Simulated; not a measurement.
The parent structure is GaN in the zinc blende structure (space group F-43m, No. 216; a = 4.4982 Å).

Structures relaxed with plane-wave PAW DFT at the r2SCAN level (unnamed code 500 eV), without spin-orbit coupling, earlier PAW set.

Base:

Simulated powder pattern, Cu Kα, λ = 1.54184 Å (kinematic, ideal powder, no thermal factors, no anomalous dispersion; the 10 strongest lines at most, above 2 %, up to 2θ = 90°):

```json
[
 {"2θ (°)": "34.54", "I/Imax (%)": "100", "hkl": "(111)"},
 {"2θ (°)": "40.09", "I/Imax (%)": "33", "hkl": "(200)"},
 {"2θ (°)": "57.99", "I/Imax (%)": "41", "hkl": "(220)"},
 {"2θ (°)": "69.28", "I/Imax (%)": "37", "hkl": "(311)"},
 {"2θ (°)": "72.84", "I/Imax (%)": "7.7", "hkl": "(222)"},
 {"2θ (°)": "86.56", "I/Imax (%)": "6.1", "hkl": "(400)"}
]
```

Now apply this change: a fraction x = 0.5 of the N sites is given to Sb, ordered in a cell of 4 atoms (starting symmetry R3m) and fully relaxed.

Starting cell:

```xyz
4
Lattice="-2.7193 2.7193 0.0000 -2.7193 0.0000 -2.7193 -5.4386 -2.7193 2.7193" Properties=species:S:1:pos:R:3 pbc="T T T"
Sb    -4.0789    -1.3596     1.3596
N     -4.0789     1.3596    -1.3596
Ga     0.0000     0.0000     0.0000
Ga    -5.4386     0.0000     0.0000
```

Q: How do the reflections move or split?

A: 
Simulated powder pattern, Cu Kα, λ = 1.54184 Å (kinematic, ideal powder, no thermal factors, no anomalous dispersion; the 10 strongest lines at most, above 2 %, up to 2θ = 90°):

```tsv
2θ (°)	I/Imax (%)	hkl
13.61	22	(003)
27.42	20	(006)
28.21	23	(101)
29.32	100	(012)
36.26	42	(015)
42.99	43	(107)
46.79	25	(018)
49.23	44	(110)
57.27	14	(116)
58.34	14	(202)
```

The indices refer to each structure's own conventional cell; one index is shown for lines that coincide. The space group is now R3m (No. 160).

Each cell is one ordered arrangement of few atoms, which overstates ordering effects compared with a random alloy. Stability against distortions was not tested. All final runs are without spin polarisation. This is not the structure that GaN has at room temperature and ambient pressure.
